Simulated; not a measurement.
Base system: RbBr in the rock salt structure (space group Fm-3m, No. 225; a = 7.018 Å). Axes: x, y, z lie along the cube axes.

Level of theory: PBE, without spin-orbit coupling.

Strains are applied to the cell and any free atomic positions relax; under biaxial strain the out-of-plane vector relaxes too.

One change was made to it. Results:

```csv
quantity,base,after
electron mass,0.39 mₑ (at Γ),0.38 mₑ (at Γ)
"pressure (mean of the normal stresses, compression positive)",0.00 GPa,0.30 GPa
band gap,4.19 eV,4.21 eV
```

**Question.** Name the change that was made.
A. biaxial strain +0.42 %, plane normal [111], relaxed out of plane
B. biaxial strain −0.42 %, plane normal [111], relaxed out of plane
C. biaxial strain −2.50 %, plane normal [111], relaxed out of plane
D. biaxial strain +1.67 %, plane normal [111], relaxed out of plane
E. biaxial strain +2.08 %, plane normal [111], relaxed out of plane

**Answer.** C, biaxial strain −2.50 %, plane normal [111], relaxed out of plane. For comparison, the pressure in the other runs: biaxial strain +2.08 %, plane normal [111], relaxed out of plane gives -0.22 GPa; biaxial strain +1.67 %, plane normal [111], relaxed out of plane gives -0.18 GPa; biaxial strain +0.42 %, plane normal [111], relaxed out of plane gives -0.05 GPa; biaxial strain −0.42 %, plane normal [111], relaxed out of plane gives 0.05 GPa.

Effective masses come from finite differences of ±0.01 Å⁻¹. Whether these cells are dynamically stable was not tested.
